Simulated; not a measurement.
Consider a 24-atom cell of (Ti,Si)O2 started in the monoclinic (baddeleyite) structure, site fractions Ti 0.500, Si 0.500, short-range order -0.43 among the nearest mixed sites of the first mixed sublattice (0 is random, a negative value favours unlike neighbours), space group P2_12_12 at the end, an ordered arrangement that its symmetry holds, its cell sheared by up to 10° against the end member's. Its start:

```yaml
crystal:
  lattice:
    - [9.44021, 0.00004, -0.80734]
    - [0.00002, 4.30488, -0.00001]
    - [0.45236, -0.00001, 5.34943]
  atoms:
    - { symbol: Ti, position: [0.12494, 0.49888, 0.65634] }
    - { symbol: Ti, position: [0.62518, 0.49873, 0.65609] }
    - { symbol: Si, position: [0.37490, 0.50035, 0.33543] }
    - { symbol: Si, position: [0.87494, 0.50025, 0.33549] }
    - { symbol: Ti, position: [0.37512, 0.99882, 0.84377] }
    - { symbol: Ti, position: [0.87483, 0.99865, 0.84384] }
    - { symbol: Si, position: [0.12508, 0.00038, 0.16461] }
    - { symbol: Si, position: [0.62505, 0.00030, 0.16446] }
    - { symbol: O, position: [0.04895, 0.21933, 0.90160] }
    - { symbol: O, position: [0.54892, 0.21937, 0.90170] }
    - { symbol: O, position: [0.46392, 0.75584, 0.12957] }
    - { symbol: O, position: [0.96392, 0.75589, 0.12931] }
    - { symbol: O, position: [0.45105, 0.71930, 0.59841] }
    - { symbol: O, position: [0.95107, 0.71929, 0.59831] }
    - { symbol: O, position: [0.03606, 0.25582, 0.37043] }
    - { symbol: O, position: [0.53607, 0.25589, 0.37067] }
    - { symbol: O, position: [0.20081, 0.78170, 0.90141] }
    - { symbol: O, position: [0.70084, 0.78159, 0.90140] }
    - { symbol: O, position: [0.28615, 0.24404, 0.12975] }
    - { symbol: O, position: [0.78617, 0.24406, 0.12978] }
    - { symbol: O, position: [0.29918, 0.28172, 0.59860] }
    - { symbol: O, position: [0.79914, 0.28163, 0.59863] }
    - { symbol: O, position: [0.21387, 0.74407, 0.37020] }
    - { symbol: O, position: [0.71385, 0.74410, 0.37020] }
```

Methods: PBE (plane waves to 420 eV, PAW); HSE06 (plane waves to 420 eV, PAW). Geometries and values that name no level are of the first. Scalar-relativistic, without spin–orbit coupling; the runs are not spin-polarised; PBE gaps are too small against experiment. Its k-point mesh 2×4×4, Fermi–Dirac width 0.01 eV. HSE06 ran on meshes of its own (2×3×3); its edges and gaps are taken over the mesh and over extra points off it, mostly where PBE has its edges.

Q: Predict the alloy's volume, bond lengths and gap.

A: 
| Property | Value |
|---|---|
| volume per atom | 9.12 Å³ |
| O–Ti bonds (within 1.22 times the sum of covalent radii) | 1.962 Å on average, from 1.903 to 2.040 (24) |
| O–Si bonds (within 1.22 times the sum of covalent radii) | 1.828 Å on average, from 1.775 to 1.868 (24) |
| check of the structure type | not passed: over a tenth of the atoms count other neighbours than the ideal type within 1.2 times their shortest bond (scaled by covalent radii), so no mixing enthalpy is given |
| PBE gap over the mesh and listed points off it | 2.01 eV |
| HSE06 gap (2×3×3 mesh) | 3.60 eV |
